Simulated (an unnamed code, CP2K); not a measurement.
An unnamed-code input for a self-consistent single point of Cs (Fm-3m, 1 atom in the cell) (DFT, PBE, plane waves, PAW files):

Unnamed-code input:
```yaml
# Cs
crystal:
  lattice:
    - [0.000000, 3.869368, 3.869368]
    - [3.869368, 0.000000, 3.869368]
    - [3.869368, 3.869368, 0.000000]
  atoms:
    - { symbol: Cs, position_ang: [0.000000, 0.000000, 0.000000] }
kpoints:
  mp_grid: { grid: [10, 10, 10] }
hamiltonian:
  xc: pbe
  pseudopotentials: { paw: { folder: ./paw }, kind: paw }
scf:
  occupations: { method: gaussian, width: 0.272 }
output:
  forces: true
  eigenvalues: true
  stress: true
```

Q: Write the same calculation as an input for CP2K.

A: This is the input that was run; spellings and numerical settings could be chosen otherwise.

```
&GLOBAL
  PROJECT calc
  RUN_TYPE ENERGY_FORCE
  PRINT_LEVEL MEDIUM
&END GLOBAL
&FORCE_EVAL
  METHOD Quickstep
  STRESS_TENSOR ANALYTICAL
  &DFT
    BASIS_SET_FILE_NAME BASIS_MOLOPT
    POTENTIAL_FILE_NAME GTH_POTENTIALS
    &QS
      METHOD GPW
      EPS_DEFAULT 1E-10
    &END QS
    &MGRID
      CUTOFF 500
      REL_CUTOFF 50
      NGRIDS 5
    &END MGRID
    &SCF
      SCF_GUESS ATOMIC
      EPS_SCF 1E-6
      MAX_SCF 100
      ADDED_MOS 4
      &DIAGONALIZATION
        ALGORITHM STANDARD
      &END DIAGONALIZATION
      &MIXING
        METHOD BROYDEN_MIXING
        ALPHA 0.3
        NBUFFER 8
        BETA 1
      &END MIXING
      &SMEAR ON
        METHOD GAUSSIAN
        SIGMA [eV] 0.272
      &END SMEAR
    &END SCF
    &KPOINTS
      SCHEME MONKHORST-PACK 10 10 10
      GAMMA_CENTERED T
    &END KPOINTS
    &XC
      &XC_FUNCTIONAL PBE
      &END XC_FUNCTIONAL
    &END XC
    &PRINT
      &MO
        EIGENVALUES T
        OCCUPATION_NUMBERS T
        NDIGITS 8
        FILENAME mo
        &EACH
          QS_SCF 0
        &END EACH
        ADD_LAST NUMERIC
      &END MO
      &MULLIKEN ON
      &END MULLIKEN
    &END PRINT
  &END DFT
  &SUBSYS
    &CELL
      A 5.47211300 0.00000000 0.00000000
      B 2.73605600 4.73898900 0.00000000
      C 2.73605600 1.57966300 4.46796100
      PERIODIC XYZ
    &END CELL
    &COORD
      SCALED
      Cs       0.00000000     0.00000000     0.00000000
    &END COORD
    &KIND Cs
      BASIS_SET DZVP-MOLOPT-SR-GTH-q9
      POTENTIAL GTH-PBE-q9
    &END KIND
  &END SUBSYS
  &PRINT
    &FORCES ON
    &END FORCES
    &STRESS_TENSOR ON
    &END STRESS_TENSOR
  &END PRINT
&END FORCE_EVAL
```

Basis settings and potentials, where a program has them, do not carry over. This input uses DFT PBE, GPW, DZVP-MOLOPT-SR-GTH basis, GTH-PBE potentials (GTH_POTENTIALS). Both were run: pressure 0.03 GPa in the unnamed code and 0.13 in CP2K. The unnamed code's pressure is the one without its finite-basis correction.

On the unnamed code: the starting cell comes from a database of computed structures (which also holds hypothetical and non-ambient phases and stackings), without a prior relaxation at this level. For this run, on top of that: lattice scaled by 0.98.

On CP2K: the starting cell comes from a database of computed structures (which also holds hypothetical and non-ambient phases and stackings), without a prior relaxation at this level. For this run, on top of that: lattice scaled by 0.98. Values carry the incompleteness of an atom-centred basis.
